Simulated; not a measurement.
**A computed series for Al2O3: response to strain**

Take Al$_{2}$O$_{3}$ in the corundum structure (space group R-3c, No. 167; a = 4.774 Å, c = 13.015 Å (hexagonal axes)) as the base.

Strains are applied to the cell and any free atomic positions relax.

Calculations: DFT with PBEsol, PAW potentials and a 420 eV plane-wave cutoff, spin-orbit coupling left out.

Notes on the quantities. energy relative to the base: free energy F; pressure: mean of the normal stresses, compression positive.

```json
[
 {"variant": "base", "band gap": "6.03 eV", "energy relative to the base": "0 meV/atom", "pressure": "0.0 kbar"},
 {"variant": "isotropic strain −3.00 %", "band gap": "7.19 eV", "energy relative to the base": "+57 meV/atom", "pressure": "?"},
 {"variant": "isotropic strain −2.25 %", "band gap": "6.89 eV", "energy relative to the base": "?", "pressure": "189.4 kbar"},
 {"variant": "isotropic strain −1.50 %", "band gap": "6.59 eV", "energy relative to the base": "+14 meV/atom", "pressure": "120.2 kbar"},
 {"variant": "isotropic strain −0.75 %", "band gap": "?", "energy relative to the base": "?", "pressure": "57.3 kbar"}
]
```

Question: Some entries are withheld; estimate them.

Answer: 
- isotropic strain −3.00 %, pressure: 265.4 kbar
- isotropic strain −2.25 %, energy relative to the base: +32 meV/atom
- isotropic strain −0.75 %, band gap: 6.31 eV
- isotropic strain −0.75 %, energy relative to the base: +3.4 meV/atom

No phonon test of stability was made.
